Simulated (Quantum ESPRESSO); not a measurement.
Worked example: self-consistent single point of Ta₂O₅ (Cm, 21 atoms in the cell) in Quantum ESPRESSO

Method: PBEsol, GBRV 1.5 ultrasoft (PBESOL) pseudopotentials (plane waves; Quantum ESPRESSO).

Input:

```fortran
&control
  calculation = 'scf'
  prefix = 'Ta2O5'
  outdir = './tmp'
  pseudo_dir = './'
  tprnfor = .true.
  tstress = .true.
/
&system
  ibrav = 0
  nat = 21
  ntyp = 2
  ecutwfc = 40
  ecutrho = 320
  occupations = 'fixed'
  nbnd = 92
/
&electrons
  conv_thr = 1.0d-10
  mixing_beta = 0.4
/
ATOMIC_SPECIES
Ta   180.9479  ta_pbesol_v1.uspp.F.UPF
O     15.9990  o_pbesol_v1.2.uspp.F.UPF
ATOMIC_POSITIONS angstrom
Ta    2.78456282   -1.84702956    5.98869731
Ta    2.78456282    1.84702956    5.98869731
Ta    9.88383078    0.00000000    0.15305895
Ta    7.58971718    0.00000000    2.87230285
Ta    1.73833208    0.00000000    3.47699818
Ta   -0.61287939    0.00000000    5.95020454
O    11.87868438    0.00000000    0.48386573
O     9.32242065    0.00000000    1.95473970
O     2.13294198   -1.88307291    3.95180321
O     2.13294198    1.88307291    3.95180321
O     4.74909318   -1.45769132    5.86701636
O     4.74909318    1.45769132    5.86701636
O     4.49822299   -1.40471108    0.18571395
O     4.49822299    1.40471108    0.18571395
O     6.37092320    0.00000000    4.29513686
O     6.80343797   -1.36565828    1.75455295
O     6.80343797    1.36565828    1.75455295
O     2.71146420    0.00000000    5.25046306
O     2.45568666    0.00000000    1.73357348
O    -0.04586243    0.00000000    4.00397825
O    -2.57760113    0.00000000    5.35219831
K_POINTS automatic
3 3 3  0 0 0
CELL_PARAMETERS angstrom
   6.33028000    -3.49935500     0.00000000
   6.33028000     3.49935500     0.00000000
  -3.78317900     0.00000000     6.08100700
```

The program printed (abridged):

```
     Message from routine setup:
     using ibrav=0 with symmetry is DISCOURAGED, use correct ibrav instead
     G-vector sticks info
     --------------------
     sticks:   dense  smooth     PW     G-vecs:    dense   smooth      PW
     Sum        4013    2019    563               175643    62167    9195

     bravais-lattice index     =            0
     lattice parameter (alat)  =      13.6686  a.u.
     unit-cell volume          =    1818.0801 (a.u.)^3
     number of atoms/cell      =           21
     number of atomic types    =            2
     number of electrons       =       168.00
     number of Kohn-Sham states=           92
     kinetic-energy cutoff     =      40.0000  Ry
     charge density cutoff     =     320.0000  Ry
     scf convergence threshold =      1.0E-10
     mixing beta               =       0.4000
     number of iterations used =            8  plain     mixing
     Exchange-correlation= SLA  PW   PSX  PSC
                           (   1   4  10   8   0   0   0)

     crystal axes: (cart. coord. in units of alat)
               a(1) = (   0.875181  -0.483797   0.000000 )
               a(2) = (   0.875181   0.483797   0.000000 )
               a(3) = (  -0.523036   0.000000   0.840718 )

     reciprocal axes: (cart. coord. in units 2 pi/alat)
               b(1) = (  0.571311 -1.033492  0.355430 )
               b(2) = (  0.571311  1.033492  0.355430 )
               b(3) = ( -0.000000  0.000000  1.189460 )

     ./ta_pbesol_v1.uspp.F.UPF
     Pseudo is Ultrasoft + core correction, Zval = 13.0
     Using radial grid of  921 points,  7 beta functions with:
     Q(r) pseudized with  6 coefficients,  rinner =    1.300   1.300   1.300
                                                       1.300   1.300   1.300
                                                       1.300

     ./o_pbesol_v1.2.uspp.F.UPF
     Pseudo is Ultrasoft + core correction, Zval =  6.0
   [... lines left out ...]
        21        O      tau(  21) = (  -0.3563612   0.0000000   0.7399577  )

     number of k points=    10
                       cart. coord. in units 2pi/alat
        k(    1) = (   0.0000000   0.0000000   0.0000000), wk =   0.0740741
        k(    2) = (   0.0000000   0.0000000   0.3964866), wk =   0.1481481
        k(    3) = (   0.1904369   0.3444975   0.1184766), wk =   0.2962963
        k(    4) = (   0.1904369   0.3444975   0.5149632), wk =   0.2962963
        k(    5) = (   0.1904369   0.3444975  -0.2780100), wk =   0.2962963
        k(    6) = (   0.3808738   0.0000000   0.2369532), wk =   0.1481481
        k(    7) = (   0.3808738   0.0000000   0.6334398), wk =   0.1481481
        k(    8) = (   0.3808738   0.0000000  -0.1595335), wk =   0.1481481
        k(    9) = (  -0.0000000  -0.6889949  -0.0000000), wk =   0.1481481
        k(   10) = (  -0.0000000  -0.6889949   0.3964866), wk =   0.2962963

     Dense  grid:   175643 G-vectors     FFT dimensions: (  80,  80,  80)

     Smooth grid:    62167 G-vectors     FFT dimensions: (  60,  60,  60)

     Initial potential from superposition of free atoms

     starting charge     167.9939, renormalised to     168.0000

     negative rho (up, down):  5.631E-01 0.000E+00
     Self-consistent Calculation

     iteration #  1     ecut=    40.00 Ry     beta= 0.40
     Davidson diagonalization with overlap
     ethr =  1.00E-02,  avg # of iterations =  2.0

     negative rho (up, down):  5.716E-01 0.000E+00

     total energy              =   -1333.63862834 Ry
     estimated scf accuracy    <       8.41629874 Ry

     iteration #  2     ecut=    40.00 Ry     beta= 0.40
     Davidson diagonalization with overlap
     ethr =  5.01E-03,  avg # of iterations =  3.7

     negative rho (up, down):  5.779E-01 0.000E+00

     total energy              =   -1335.94489689 Ry
     estimated scf accuracy    <       0.81076913 Ry

     iteration #  3     ecut=    40.00 Ry     beta= 0.40
     Davidson diagonalization with overlap
     ethr =  4.83E-04,  avg # of iterations =  2.6

     negative rho (up, down):  5.818E-01 0.000E+00

     total energy              =   -1336.07745567 Ry
     estimated scf accuracy    <       0.11177106 Ry

   [... 13 blocks of this kind left out ...]

     iteration # 17     ecut=    40.00 Ry     beta= 0.40
     Davidson diagonalization with overlap
     ethr =  1.00E-13,  avg # of iterations =  5.0

     negative rho (up, down):  5.899E-01 0.000E+00

     total energy              =   -1336.10463725 Ry
     estimated scf accuracy    <          2.5E-10 Ry

     iteration # 18     ecut=    40.00 Ry     beta= 0.40
     Davidson diagonalization with overlap
     ethr =  1.00E-13,  avg # of iterations =  3.4

     negative rho (up, down):  5.899E-01 0.000E+00
     End of self-consistent calculation

          k = 0.0000 0.0000 0.0000 (  7767 PWs)   bands (ev):

   -59.9100 -59.9040 -59.9001 -59.8421 -59.6293 -59.5371 -26.7585 -26.5797
   -26.5641 -26.5609 -26.5052 -26.4581 -26.4389 -26.4118 -26.3705 -26.3619
   -26.3189 -26.3022 -26.2609 -26.1520 -26.1425 -26.1308 -26.0921 -26.0435
   -10.9398  -9.7834  -9.5946  -9.3899  -9.2945  -9.2171  -9.0236  -8.8299
    -8.7946  -8.5313  -8.4417  -8.3222  -8.1796  -8.0505  -7.5501   1.7116
     1.7230   2.0786   2.2124   2.3044   2.5368   2.5460   2.7246   2.7850
     3.0270   3.0735   3.2753   3.4071   3.7384   3.8388   4.3633   4.4598
     4.6197   4.6229   4.8359   5.0428   5.0496   5.1451   5.3051   5.4094
     5.5113   5.6326   5.7868   5.8601   6.0098   6.1096   6.1731   6.2823
     6.3233   6.3639   6.5196   6.6755   6.8475   6.8536   6.9254   7.0035
     7.1442   7.2246   7.3887   7.5763  10.9774  11.1441  11.5130  11.6044
    11.8425  11.8819  12.1201  12.1559

          k = 0.0000 0.0000 0.3965 (  7774 PWs)   bands (ev):

   -59.9100 -59.9040 -59.9001 -59.8421 -59.6292 -59.5371 -26.7535 -26.5715
   -26.5477 -26.5437 -26.4983 -26.4580 -26.4400 -26.4137 -26.3932 -26.3821
   -26.3180 -26.3020 -26.2265 -26.1636 -26.1434 -26.1315 -26.0923 -26.0799
   -10.8750  -9.7963  -9.4761  -9.3318  -9.1339  -9.0155  -8.8726  -8.7964
    -8.7823  -8.6486  -8.5846  -8.4333  -8.3624  -8.0662  -7.9756   1.8373
     1.8475   2.2397   2.2671   2.3206   2.5221   2.9287   2.9593   3.1332
     3.2310   3.3242   3.3608   3.5937   3.8004   3.8665   4.1032   4.1656
     4.3922   4.4201   4.4794   4.5198   4.9232   5.1740   5.1999   5.3771
     5.4447   5.5527   5.7403   5.7642   5.8762   5.9360   6.0225   6.0311
     6.1986   6.2937   6.5031   6.5346   6.8393   6.9178   7.1523   7.1732
     7.3733   7.4204   7.4961   7.5949  10.8957  11.2943  11.4929  11.6809
    11.8746  11.9741  12.3721  12.4414

   [... 8 blocks of this kind left out ...]

     highest occupied, lowest unoccupied level (ev):     7.6836   10.8457

!    total energy              =   -1336.10463725 Ry
     estimated scf accuracy    <          9.6E-12 Ry

   [... lines left out ...]
     atom   10 type  2   force =     0.00014161   -0.00062427    0.00095064
     atom   11 type  2   force =     0.00051975   -0.00134562    0.00019034
     atom   12 type  2   force =     0.00051975    0.00134562    0.00019034
     atom   13 type  2   force =     0.00103085   -0.00298933   -0.00026725
     atom   14 type  2   force =     0.00103085    0.00298933   -0.00026725
     atom   15 type  2   force =    -0.00134871    0.00000000    0.00221751
     atom   16 type  2   force =     0.00036301    0.00113840    0.00000847
     atom   17 type  2   force =     0.00036301   -0.00113840    0.00000847
     atom   18 type  2   force =     0.00088986    0.00000000   -0.00083140
     atom   19 type  2   force =     0.00119777    0.00000000   -0.00202951
     atom   20 type  2   force =    -0.00245450    0.00000000    0.00163440
     atom   21 type  2   force =     0.00039382    0.00000000   -0.00157040

     Total force =     0.014159     Total SCF correction =     0.000007

     negative rho (up, down):  5.899E-01 0.000E+00
          total   stress  (Ry/bohr**3)                   (kbar)     P=      -16.53
  -0.00010969   0.00000000   0.00000121          -16.14        0.00        0.18
   0.00000000  -0.00014137   0.00000000            0.00      -20.80        0.00
   0.00000121   0.00000000  -0.00008598            0.18        0.00      -12.65

   JOB DONE.
```

The run converged in 18 iterations.

The starting cell comes from a database of computed structures (which also holds hypothetical and non-ambient phases and stackings), without a prior relaxation at this level. Spin-orbit coupling is off.

Cost on one core of a shared machine: roughly 10 min.
